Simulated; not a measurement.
# Response to strain in TlBiS2

The parent structure is TlBiS2 (space group R-3m, No. 166; a = 4.085 Å, c = 21.696 Å (hexagonal axes)). Axes: x lies along a and z along c of the hexagonal cell.

Strains are applied to the cell and any free atomic positions relax.

Calculations: Kohn–Sham DFT with the PBEsol functional, run with PAW and 420 eV plane waves, spin-orbit coupling left out.

```json
[
 {"change": "base", "band gap": "0.15 eV", "electron mass": "0.071 mₑ along c, 0.14 mₑ across (at Γ)", "width of the top valence band": "2.18 eV"},
 {"change": "uniaxial strain ε_zz = +0.60 %", "band gap": "0.20 eV", "electron mass": "0.090 mₑ along z, 0.14 mₑ across (at Γ)", "width of the top valence band": "2.12 eV"},
 {"change": "uniaxial strain ε_zz = +1.20 %", "band gap": "0.25 eV", "electron mass": "0.11 mₑ along z, 0.14 mₑ across (at Γ)", "width of the top valence band": "2.07 eV"},
 {"change": "uniaxial strain ε_zz = +1.80 %", "band gap": "0.29 eV", "electron mass": "0.13 mₑ along z, 0.14 mₑ across (at Γ)", "width of the top valence band": "2.02 eV"},
 {"change": "uniaxial strain ε_zz = +2.40 %", "band gap": "0.34 eV", "electron mass": "0.14 mₑ (at Γ)", "width of the top valence band": "1.97 eV"},
 {"change": "uniaxial strain ε_zz = +3.00 %", "band gap": "0.35 eV", "electron mass": "–", "width of the top valence band": "1.92 eV"}
]
```

Spin-orbit coupling, missing from the scalar runs, can matter with Bi and Tl. Effective masses come from finite differences of ±0.01 Å⁻¹. Whether these cells are dynamically stable was not tested. The zero or small gap of TlBiS2 can change with the level of theory.
